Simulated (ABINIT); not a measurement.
ABINIT 10.0.3, DFT, PBE, plane waves, JTH v2.0 PBE PAW: Cu2Se (from the phase in space group 216, mp-22297), 3 atoms, spin-polarised from a ferromagnetic start (1 μB on Cu), ending non-magnetic. Basis and mesh were picked for this test and aren't claimed converged.

* **cell**: 4.09, 4.09, 4.09 Å; 60, 60, 60°
* **task**: scf
* **ecut**: 22 Ha
* **pawecutdg**: 44 Ha
* **nband**: 32
* **k mesh (ngkpt)**: 4×4×4
* **shiftk**: 0×0×0
* **nstep**: 100
* **tolvrs**: 1e-09
* **occopt**: 7
* **tsmear**: 0.002 Ha
* **nsppol**: 2
* **prtwf**: 0
* **prtden**: 0
* **paral_kgb**: 1
* **ranks over k-points and spins (np_spkpt)**: 2
* **ranks over bands (npband)**: 1
* **ranks over FFT planes (npfft)**: 1
* **bands a rank in one block (bandpp)**: 32
* **wfoptalg**: 114
* **nline**: 4 (default)
* **kptopt**: 1 (default)
* **k-points after symmetry (for each spin)**: 8
* **bands**: 32
* **symmetry operations**: 24

Settings of this run: diemac = 12, iscf = 12, iprcel = 0, dielng = 1.07748; 2 ranks.

```
iteration  deltaE (Ha)    residm     nres2
---------  -----------  --------  --------
1            -4.06E+02  1.33E-04  5.85E+02
2            -3.16E+00  1.36E-05  9.61E+02
3            -6.05E-01  9.37E-05  3.79E+03
4            -1.32E+01  2.34E-05  3.19E+03
5             1.23E+01  6.33E-05  3.68E+03
6            -1.34E+01  3.82E-05  3.49E+03
7             1.36E+01  4.45E-05  3.44E+03
8            -1.30E+01  2.97E-05  3.44E+03
9             1.30E+01  4.58E-05  3.45E+03
10           -1.30E+01  2.97E-05  3.44E+03
11            1.30E+01  4.57E-05  3.44E+03
12           -1.30E+01  2.97E-05  3.44E+03
13            1.30E+01  4.57E-05  3.44E+03
14           -1.30E+01  2.97E-05  3.44E+03
…                    …         …         …
51            1.30E+01  4.57E-05  3.44E+03
52           -1.30E+01  2.97E-05  3.44E+03
53            1.30E+01  4.57E-05  3.44E+03
54           -1.30E+01  2.97E-05  3.44E+03
55            1.30E+01  4.57E-05  3.44E+03
56           -1.30E+01  2.97E-05  3.44E+03
57            1.30E+01  4.57E-05  3.44E+03
58           -1.30E+01  2.97E-05  3.44E+03
…                    …         …         …
93            1.30E+01  4.57E-05  3.44E+03
94           -1.30E+01  2.97E-05  3.44E+03
95            1.30E+01  4.57E-05  3.44E+03
96           -1.30E+01  2.97E-05  3.44E+03
97            1.30E+01  4.57E-05  3.44E+03
98           -1.30E+01  2.97E-05  3.44E+03
99            1.30E+01  4.57E-05  3.44E+03
100          -1.30E+01  2.97E-05  3.44E+03
```

It was not converged within nstep = 100 iterations.

Problem. What should be changed so that self-consistency is reached?

Solution. This is not unique; one that fits is iscf = 14 (52 SCF iterations), all else kept. With more settings changed, the fewest of all runs of this system: diemac = 1, npulayit = 7 (default), iscf = 17 (default), diemix = 0.7 (default) (18). Counts are of single runs.
